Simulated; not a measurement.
Perfect supercell of NiAl (Pm-3m). These are PBE, PAW (plane waves to 420 eV) values and carry that method's errors.

The input as run:

Input:
```yaml
crystal:
  lattice:
    - [2.89298951, 0.0, 0.0]
    - [0.0, 2.89298951, 0.0]
    - [0.0, 0.0, 2.89298951]
  atoms:
    - { symbol: Al, position: [0.5, 0.5, 0.5] }
    - { symbol: Ni, position: [0.0, 0.0, 0.0] }
  supercell: [3, 3, 3]
basis:
  ecutwfc: 420
  ecutrho_ratio: 4
  xc_grid: 2
kpoints:
  mp_grid: { grid: [4, 4, 4], shift: [0.5, 0.5, 0.5] }
hamiltonian:
  xc: pbe
  dispersion: none
  pseudopotentials: { kind: paw }
scf:
  n_extra_bands: 66
  occupations: { method: fermi_dirac, width: 0.05 }
checkpoint:
  read: host.run
  write: host.mesh.run
  write_every: 1000
  write_wavefunctions: false
output:
  forces: true
  eigenvalues: true
  eigenstates:
    kpoints:
      - [0.0, 0.0, 0.0]
    e_range: [-1.0, 1.0]
    localisation: true
```

Output (later SCF tables left out, long numbers rounded):

```
WARN dft: RAYON_NUM_THREADS=4 ignored (pool sized by the plan → 4); use --threads N
Pseudopotentials: kind: paw
Pseudopotential: Al, paw, valence charge 3
Pseudopotential: Ni, paw, valence charge 18
Functional definition: PBE
Crystal: 54 atoms, lattice volume = 653.739 Å³
Basis set: ecut = 420 eV, 12893 PW (Γ), exchange–correlation on 120×120×120 points (8 copies of the dense FFT grid, shifted against one another)
Bands: 350, of which v1, the nominal top of the filled ones, is band 284 counted from 1 (283 counted from 0)
Symmetry: 1296 space group operations
Space group: Pm-3m (ITA 221), of the structure as read, at distance tolerance 8.7e-5 Å
k-points: 4 of 64
Initial density: read from a saved state, or passed on in memory by an earlier SCF of this step, an earlier step, the calling program or the single point that …
Stability of the state it starts from, as read at its close in the unpolarized treatment …
Initial wavefunctions: pseudopotential atomic-orbital guess
Eigensolver: davidson
Functional: x = pbe(κ = 0.804, μ = 0.219515), c = pbe(β = 0.066725)
iter 1 solved again at ethr=3.24e-8 eV; its pass at ethr=3.10e-3 eV (dr2=1.83e-4 eV) is discarded
SCF iter   1: F=—  HF=-172220.511811 eV  |F-HF|=—  |Δ(HF+E_count)|=         —  Δρ=2.20e-6  dr2=1.57e-8  ethr=3.24e-8  ⟨swp⟩=5.0  Hψ=9421  notcnv=0
all-band conjugate gradients solve this SCF's bands
preconditioner: auto → Kerker (q_TF=auto, 2.664 Å⁻¹)
SCF iter   2: F=—  HF=-172220.511355 eV  |F-HF|=—  |Δ(HF+E_count)|=   4.56e-4  Δρ=8.94e-7  dr2=2.92e-9  ethr=2.76e-12  ⟨swp⟩=10.2  Hψ=7165  notcnv=0
SCF iter   3: F=-172220.511355 eV  HF=-172220.511355 eV  |F-HF|=3.20e-10  |Δ(HF+E_count)|=    0.00e0  Δρ=2.40e-7  dr2=2.83e-10  ethr=1.00e-12  ⟨swp⟩=1.0  Hψ=2768  notcnv=0
SCF 1 converged in 3 iterations: F = -172220.511355 eV  dr2 = 2.83e-10
NSCF: frozen V_eff on 1 k-points
SCF converged after 3 iterations
Free energy (F): -172220.511355 eV
Harris-Foulkes:  -172220.511355 eV  (|F-HF|=3.20e-10)
Internal energy: -172220.372192 eV  (E = F + TS)
E sigma→0 (E₀):  -172220.441774 eV
Entropy (-TS):   -0.139163 eV (-2.577 meV/atom)
Fermi energy:    13.761076 eV
--- Per-component energies (eV) ---
  E_band       = -9174.779426
  E_kinetic    = 8386.496328
  E_local      = -120537.878797  (includes V_loc(G=0)·N_el)
  E_nonlocal   = 17491.478911
  E_hartree    = 51863.162443
  E_xc         = -3403.922703
  E_vxc        = -3789.591063  (∫ρ·V_xc dr)
  E_paw        = -56712.560602  (= ΣΔE_a)
  E_vpaw       = -14451.627478  (= ΣTr[D̂ρ^β])
  E_aug_tail   = 0.013112  (compensation charges beyond the density's cutoff)
  E_ewald      = -69307.160885
  E_smearing   = -0.139163  (= −TS)
  E_closure    = 0.000000  (closes the sum)
  Σ components = -172220.511355   (vs F -172220.511355, Δ=0.00e0)
  [band-id]    e_kinetic+e_local+e_nonlocal+2·e_hartree+e_vxc+e_vpaw+e_augmentation_tail = -9174.784100   (vs E_band -9174.779426, Δ=-4.67e-3)
--- Forces (eV/Å), atoms counted from 1 ---
  atom   1  Al     0.00000000     0.00000000    -0.00000000
  atom   2  Ni    -0.00000000    -0.00000000    -0.00000000
  atom   3  Al     0.00000000    -0.00000000     0.00000000
  atom   4  Ni    -0.00000000     0.00000000    -0.00000000
  atom   5  Al     0.00000000    -0.00000000     0.00000000
  atom   6  Ni    -0.00000000     0.00000000     0.00000000
  atom   7  Al    -0.00000000    -0.00000000    -0.00000000
  atom   8  Ni     0.00000000    -0.00000000    -0.00000000
  atom   9  Al    -0.00000000     0.00000000    -0.00000000
  atom  10  Ni    -0.00000000    -0.00000000    -0.00000000
  atom  11  Al    -0.00000000     0.00000000     0.00000000
  atom  12  Ni     0.00000000    -0.00000000    -0.00000000
  atom  13  Al    -0.00000000    -0.00000000    -0.00000000
  atom  14  Ni    -0.00000000    -0.00000000    -0.00000000
  atom  15  Al    -0.00000000    -0.00000000    -0.00000000
  atom  16  Ni    -0.00000000     0.00000000     0.00000000
  atom  17  Al     0.00000000    -0.00000000    -0.00000000
  atom  18  Ni    -0.00000000    -0.00000000     0.00000000
  atom  19  Al     0.00000000    -0.00000000    -0.00000000
  atom  20  Ni     0.00000000     0.00000000    -0.00000000
  atom  21  Al     0.00000000    -0.00000000     0.00000000
  atom  22  Ni     0.00000000    -0.00000000    -0.00000000
  atom  23  Al     0.00000000    -0.00000000     0.00000000
  atom  24  Ni     0.00000000    -0.00000000     0.00000000
  atom  25  Al     0.00000000    -0.00000000     0.00000000
  atom  26  Ni     0.00000000     0.00000000    -0.00000000
  atom  27  Al    -0.00000000     0.00000000    -0.00000000
  atom  28  Ni     0.00000000     0.00000000     0.00000000
  atom  29  Al    -0.00000000     0.00000000    -0.00000000
  atom  30  Ni    -0.00000000     0.00000000    -0.00000000
  atom  31  Al    -0.00000000    -0.00000000    -0.00000000
  atom  32  Ni    -0.00000000    -0.00000000    -0.00000000
  atom  33  Al    -0.00000000    -0.00000000     0.00000000
  atom  34  Ni    -0.00000000     0.00000000     0.00000000
  atom  35  Al     0.00000000    -0.00000000    -0.00000000
  atom  36  Ni     0.00000000     0.00000000     0.00000000
  atom  37  Al     0.00000000    -0.00000000    -0.00000000
  atom  38  Ni    -0.00000000    -0.00000000    -0.00000000
  atom  39  Al    -0.00000000     0.00000000    -0.00000000
  atom  40  Ni    -0.00000000    -0.00000000    -0.00000000
  atom  41  Al     0.00000000    -0.00000000     0.00000000
  atom  42  Ni    -0.00000000     0.00000000     0.00000000
  atom  43  Al    -0.00000000    -0.00000000     0.00000000
  atom  44  Ni    -0.00000000    -0.00000000    -0.00000000
  atom  45  Al    -0.00000000    -0.00000000    -0.00000000
  atom  46  Ni    -0.00000000    -0.00000000    -0.00000000
  atom  47  Al    -0.00000000     0.00000000    -0.00000000
  atom  48  Ni     0.00000000    -0.00000000     0.00000000
  atom  49  Al    -0.00000000     0.00000000     0.00000000
  atom  50  Ni    -0.00000000    -0.00000000    -0.00000000
  atom  51  Al     0.00000000    -0.00000000    -0.00000000
  atom  52  Ni    -0.00000000    -0.00000000     0.00000000
  atom  53  Al     0.00000000    -0.00000000     0.00000000
  atom  54  Ni    -0.00000000    -0.00000000    -0.00000000
  max |Σ_I F_I| component: 1.47e-25 eV/Å
--- Band table (eV) ---
  k-point 0: bands = [bands 273 to 294 of 350] ["13.3660", "13.3973", "13.3973", "13.3973", "13.5814", "13.5814", "13.5814", "13.5814", "13.5814", "13.5814", "14.0593", "14.0593", "14.0593", "14.2538", "14.2538", "14.2538", "14.6474", "14.6474", "14.6474", "14.7970", "14.7970", "14.7970"]
  k-point 1: bands = [bands 273 to 294 of 350] ["13.1451", "13.1748", "13.3964", "13.4572", "13.4572", "13.5484", "13.5484", "13.6032", "13.6067", "13.7893", "13.7893", "13.9210", "13.9210", "14.0917", "14.1686", "14.1686", "14.2071", "14.2071", "14.4056", "14.4056", "14.5447", "14.5492"]
  k-point 2: bands = [bands 273 to 294 of 350] ["13.1757", "13.1780", "13.1780", "13.2204", "13.2204", "13.3671", "13.3671", "13.4291", "13.4341", "13.4341", "13.5415", "13.6813", "13.6813", "13.9147", "14.0108", "14.1244", "14.3797", "14.6342", "14.6342", "14.8986", "15.0083", "15.4017"]
  k-point 3: bands = [bands 273 to 294 of 350] ["13.1936", "13.1936", "13.1936", "13.2147", "13.2147", "13.2147", "13.2147", "13.2147", "13.2147", "13.2817", "13.2817", "13.2817", "13.2876", "13.2876", "13.2876", "14.9400", "15.4620", "15.4620", "15.4620", "15.5851", "15.5851", "15.5851"]
```
